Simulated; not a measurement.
For HfB (Fm-3m, No. 225, 2 atoms in the cell; start COD 1511179), PBE (PAW) gives:

* **lattice parameter a**: 4.834 Å
* **bulk modulus B0**: 170 GPa

Problem. What does r²SCAN (plane waves, PAW) give for the same quantities?

Solution. 
- lattice constant a: 4.825 Å (decreases by 0.2 %)
- bulk modulus: 175 GPa (goes up by 2.9 %)

Changes are worked out from the printed values.

Unless a cell is named, each level is at its own relaxed cell (PBE 14.12, r²SCAN 14.04 Å³/atom).

Levels without +SOC leave out spin–orbit coupling, which shifts energies and cells of such heavy elements.

Caveats: the bulk modulus is −V dP/dV from two relaxed cells at ±2 % in volume (PBE, r²SCAN); the relaxation could not lower the start's symmetry, so the cell can be a saddle point above a distorted one (PBE, r²SCAN). The program's density-functional and Hartree–Fock values are scalar-relativistic unless marked +SOC, with PAW data made under PBE.
